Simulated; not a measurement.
Base system: TiO2 in the anatase structure (space group I4_1/amd, No. 141; a = 3.770 Å, c = 9.555 Å).

It is then changed as follows: every O is replaced by Te, then cell and atoms are relaxed.

Levels (PAW, earlier PAW set): PBEsol (420 eV, spin-orbit coupling left out); r2SCAN (500 eV, no spin-orbit coupling).

The geometry is relaxed with PBEsol.

- PBEsol pressure = 0.0 GPa

With r2SCAN at the same geometry, the pressure goes from zero to 3.5 GPa.

Single points use the geometry relaxed with PBEsol. Their cutoffs differ, which shifts pressures a little. No phonon test of stability was made. As relaxed here, TiTe2 is a hypothetical phase, not in the database extracts checked. All final runs are without spin polarisation. TiTe2 changed shape or symmetry markedly on relaxing and may have left the parent's structure type. TiTe2 has a high density of states at the Fermi level and may be magnetic at this level.
